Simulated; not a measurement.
# By hand: formation energy of TiC2 (P6/mmm) from the elements

Consider the formation energy of TiC2 (P6/mmm) from the elements. Reaction: 2 C (graphite) + Ti (hcp) → TiC2 (P6/mmm). The sign is products less reactants. The value is per atom of the solid.

TiC2 (P6/mmm), 3 atoms in the cell; this is a structure built by hand that this text hasn't matched to a measured one; spin state with PBE: run without spin. Conventional cell: a = 2.655 Å, b = 2.655 Å, c = 3.776 Å, α = 90.00°, β = 90.00°, γ = 120.00°.

Method: PAW, neutral cells at 0 K with nuclei at rest, on structures from PBE+D3(BJ). The program runs with its default PAW set. Other levels take these structures. The lattices are those relaxed with PBE+D3(BJ), so at other levels the solids can be strained, which adds to the spread.

Total energies of the cells in eV, at zero smearing width. They compare only within one column; the weights balance every element.

```csv
cell,atoms,weight,PBE+D3(BJ),PBEsol
TiC2 (P6/mmm),3,+2,-3001.07604,-2966.01876
C (graphite),4,−1,-1004.33912,-986.75221
Ti (hcp),2,−1,-5000.56713,-4947.78917
```

PBE+D3(BJ): 2 × (-3001.07604) − (-1004.33912) − (-5000.56713) = 2.754 eV; dividing by 6 atoms gives 0.46 eV/atom.

PBEsol: 2 × (-2966.01876) − (-986.75221) − (-4947.78917) = 2.504 eV; dividing by 6 atoms gives 0.42 eV/atom.

What follows from the PBE+D3(BJ) value: A formula unit of TiC2 has 3 atoms, so it forms with 0.4590 × 3 = 1.377 eV, or 132.9 kJ/mol at 96.485 kJ/mol per eV.
